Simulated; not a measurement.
Pressure series in Ag2O

Start from Ag2O (space group Pn-3m, No. 224; a = 4.8124 Å).

Cell and atoms are relaxed at each pressure.

Calculations: PBE, no spin-orbit coupling.

Notes on the quantities. enthalpy: H = E + PV relative to the base's energy.

```csv
variant,lattice parameter a,enthalpy
base,4.812 Å,–
pressure −2 GPa,4.862 Å,-0.24 eV/atom
pressure −1 GPa,4.836 Å,-0.12 eV/atom
pressure 0.9 GPa,4.792 Å,+0.10 eV/atom
pressure 2.1 GPa,4.768 Å,+0.24 eV/atom
pressure 4.5 GPa,…,+0.51 eV/atom
pressure 9 GPa,4.656 Å,+0.99 eV/atom
pressure 15 GPa,4.583 Å,+1.60 eV/atom
pressure 22.5 GPa,4.511 Å,+2.34 eV/atom
pressure 30 GPa,4.452 Å,+3.04 eV/atom
```

Question: Complete the table.

Answer: 
- pressure 4.5 GPa, lattice parameter a: 4.724 Å

The mesh was chosen for an insulator and is coarse for the gapless case. Load acts through the strain it causes; cell and atoms are relaxed under it. Stability against distortions was not tested. Competing high-pressure phases were not computed. PBE gives Ag2O no gap at zero pressure, though the real compound is a semiconductor: PBE underestimates gaps. The final runs are not spin-polarised.
